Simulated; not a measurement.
**Response to strain in Ru**

Base system: Ru in the hcp (Mg type) structure (space group P6_3/mmc, No. 194; relaxed with 0.1 eV smearing).

```
Ru
1.0
    2.72191     0.00000     0.00000
   -1.36096     2.35725     0.00000
    0.00000     0.00000     4.29398
Ru
2
Direct
  0.66667   0.33333   0.75000
  0.33333   0.66667   0.25000
```

Cartesian axes are those of the cell as printed.

Strains are applied to the cell and any free atomic positions relax.

All numbers come from plane-wave PAW DFT at the PBE level (unnamed code 420 eV), scalar-relativistic without spin-orbit coupling.

Candidates:
(a) uniaxial strain ε_xx = −1.50 %
(b) uniaxial strain ε_xx = +2.00 %
(c) uniaxial strain ε_xx = +2.50 %
(d) uniaxial strain ε_xx = −2.50 %

Notes on the quantities. energy relative to the base: free energy F.

Problem. Order them by energy relative to the base, highest first.

Solution. (d) uniaxial strain ε_xx = −2.50 % (+16 meV/atom), (c) uniaxial strain ε_xx = +2.50 % (+14 meV/atom), (b) uniaxial strain ε_xx = +2.00 % (+9.1 meV/atom), (a) uniaxial strain ε_xx = −1.50 % (+5.7 meV/atom)

Stability against distortions was not tested. All final runs are without spin polarisation.
